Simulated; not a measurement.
A self-consistent single point of Fe₃Pt (P4mm, 4 atoms in the cell) with the unnamed code.

Method: LDA (PW92), default PAW files made with PBE (plane waves; the unnamed code).

```xyz
4
Lattice="3.7321 0.0000 0.0000 0.0000 3.7321 0.0000 0.0000 0.0000 3.7321" Properties=species:S:1:pos:R:3 pbc="T T T"
Fe     0.0500     1.8660     1.8660
Fe     1.8660     0.0000     1.8660
Fe     1.8660     1.8660     0.0000
Pt     0.0000     0.0000     0.0000
```
Moments meant for the start (each program seeds them in its own way; μB, in the order of the atoms Fe Fe Fe Pt): 4.0 4.0 4.0 1.0.

Reference input (self-consistent single point, DFT, LDA (PW92), plane waves, default PAW files made with PBE): basis.ecutwfc = 420 eV; kpoints.mp_grid.grid = 7 7 7; hamiltonian.xc = lda; hamiltonian.pseudopotentials = {kind: paw} (the program's default PAW files); magnetization.spin_polarized = true; scf.occupations.method = fermi_dirac; scf.occupations.width = 0.1 eV. This run's input differs from it in these lines:

```diff
@@ -26,2 +26,4 @@
     width: 0.1 eV
+  convergence:
+    dr2_threshold: 1.0e-01 eV
 output:
```

Log, with long lists cut:

```
SCF iter   1: F=—  HF=-25505.381085 eV  |F-HF|=—  |Δ(HF+E_count)|=         —  Δρ=1.56e-1 (↑1.56e-1 ↓9.04e-2)  dr2=5.36e0  dr2_m=6.43e0  M=7.628 μB ∫|m|=7.721 μB  β_m=0.30  ethr=3.10e-3  ⟨swp⟩=7.0  Hψ=13298  notcnv=0  defer=3
Mixer restart at iter 1: flushing history
all-band conjugate gradients solve this SCF's bands
preconditioner: auto → Kerker (q_TF=auto, 2.839 Å⁻¹)
   [... lines left out ...]
SCF iter   6: F=—  HF=-25504.666009 eV  |F-HF|=—  |Δ(HF+E_count)|=   1.67e-3  Δρ=6.79e-4 (↑6.55e-4 ↓6.79e-4)  dr2=9.21e-4  dr2_m=1.37e-5  M=7.944 μB ∫|m|=8.194 μB  β_m=0.90  ethr=2.50e-5  ⟨swp⟩=2.0  Hψ=5631  notcnv=0  defer=323
SCF iter   7: F=-25504.660887 eV  HF=-25504.666820 eV  |F-HF|=5.93e-3  |Δ(HF+E_count)|=   8.12e-4  Δρ=2.34e-3 (↑1.01e-3 ↓2.34e-3)  dr2=6.04e-3  dr2_m=2.32e-4  M=7.950 μB ∫|m|=8.202 μB  ethr=1.39e-6  ⟨swp⟩=6.4  Hψ=22126  notcnv=0
SCF 1 converged in 7 iterations: F = -25504.660887 eV  dr2 = 6.04e-3
solved again in the potential of the output density, not every published eigenvalue holds within its bar …
Magnetization: 7.9503 μB (36.9751 up, 29.0249 down)
Absolute magnetization: 8.2032 μB (∫|ρ↑−ρ↓|, with the PAW one-centre terms)
Spin contamination: 0.1442 ħ² per cell (⟨S²⟩ above its minimum at these occupations)
Per-site moments (μB): [2.5696, 2.5560, 2.5560, 0.3305]
Free energy (F): -25504.660887 eV
Internal energy: -25504.503535 eV  (E = F + TS)
   [... lines left out ...]
Fermi energy:    18.517088 eV
   [... lines left out ...]
  atom   4  Pt    -0.06312856    -0.00000000     0.00000000
--- Stress (GPa, compression-positive) ---
      -16.914140      -0.000000       0.000000
       -0.000000     -16.904860       0.000000
        0.000000       0.000000     -16.904860
  P = ⅓ Tr σ = -16.9080 GPa (-169.080 kbar)
  The stress holds the Pulay correction. Without it, at fixed plane waves, as pw.x and ABINIT print it: P = -17.0268 GPa
```

The run converged in 7 iterations. Against the reference run the free energy goes up by 1.4 meV/atom, the pressure hardly changes (-16.96 to -16.91 GPa), the largest force moves little (0.192 to 0.190 eV/Å) and the size of the net moment stays at 1.99 μB/atom.

The starting cell comes from a database of computed structures (which also holds hypothetical and non-ambient phases and stackings), without a prior relaxation at this level. Its lattice was rescaled by up to half a per cent. One atom was moved a little off its site on purpose. The magnetic order is the one reached from the typed start; others were not searched systematically. With a pressure of about -17 GPa the cell is away from its equilibrium volume at this level. The unnamed code's pressure includes its estimate of the finite-basis (Pulay) stress. It also includes an estimate of the error left by incomplete SCF convergence, whose largest component is -1.07 GPa in this run, so the small change in pressure is the one left after that correction.

Keys are those of the unnamed code.
